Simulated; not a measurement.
Response to strain in BN

Start from BN in the h-BN type structure (space group P6_3/mmc, No. 194; a = 2.506 Å, c = 6.616 Å; layered, stacked along the Cartesian z axis). Axes: x lies along a and z along c of the hexagonal cell.

Strains are applied to the cell and any free atomic positions relax; under biaxial strain the out-of-plane vector relaxes too; under stress the whole cell relaxes.

Computed with PBE-D3(BJ), no SOC, earlier PAW set.

Notes on the quantities. pressure: mean of the normal stresses, compression positive.

```csv
case,gap character,band gap,pressure
base,"indirect, k = (0.267, 1/3, 0) in the run's primitive reciprocal basis → M",4.24 eV,-0.1 kbar
"biaxial strain −1.11 %, plane normal [001], relaxed out of plane","indirect, K–Γ (9 % along) → M",?,84.5 kbar
"biaxial strain +4.03 %, plane normal [001], relaxed out of plane","indirect, K–Γ (10 % along) → M",4.02 eV,-237.8 kbar
uniaxial strain ε_yy = −5.33 %,"indirect, Y–C₀ (80 % along) → S",?,223.0 kbar
"uniaxial stress, 5 GPa compression along x","indirect, k = (0.400, 0.267, 0) in the run's primitive reciprocal basis → Y",4.22 eV,–
tensor shear ε_xz = −0.67 %,"indirect, k = (0.267, 1/3, 0) in the run's primitive reciprocal basis → V₂",4.24 eV,-0.1 kbar
```

Task: Some entries are withheld; estimate them.

Result: 
- biaxial strain −1.11 %, plane normal [001], relaxed out of plane, band gap: 4.28 eV
- uniaxial strain ε_yy = −5.33 %, band gap: 4.19 eV

Stability under load was not tested beyond the relaxation. k-point labels follow each cell's own Brillouin zone.
